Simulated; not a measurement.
**SiH3 on the 1x1 (110) surface of zinc-blende InP (cut with top plane In + P), one in a 2x1 cell, started at the site 'hollow P'**

Host crystal: zinc-blende InP, with a band gap (PBE, scalar-relativistic without spin-orbit coupling).

Method: PBE (plane waves to 420 eV, PAW).

Slab: 24 atoms, 8.9 Å thick at the start under the adsorbate (thin: gaps and levels are the slab's own); k 3x4x1, smearing 0.01 eV, dipole-corrected; 8 atoms held, the rest relaxed; no symmetry held; spin-polarised, ending with about 0.8 μB a cell, a value that depends on the mesh; orders that need a larger cell were not tried, no spin-orbit, no U, no dispersion correction. The slab shows no gap over 0.04 eV on its mesh. At the end it is bonded to P. In PBE it is, or lies within 0.03 eV of, the lowest of the starts that converged.

```json
{
  "adsorption energy against SiH4(g) − ½ H2(g)": "0.050 eV",
  "work_function_of_the_top_face": "4.08 eV",
  "change_of_the_step_from_the_bottom_to_the_top_vacuum_level_against_the_clean_slab": "-0.37 eV",
  "energy_released_by_relaxation": "1.76 eV",
  "height of the binding atom over the mean of the host atoms within 0.3 Å of the top one": "1.478 Å",
  "nearest_host_atoms_of_the_binding_atom": "P at 2.25 Å, In at 3.80 Å, In at 3.86 Å",
  "largest_move_of_a_host_atom": "0.75 Å",
  "note": "in the relaxation the adsorbate left its starting site by 2.4 Å",
  "cost": "very roughly 70 core-minutes"
}
```

A negative adsorption energy means that the adsorbate is more stable on the surface than in its reference.
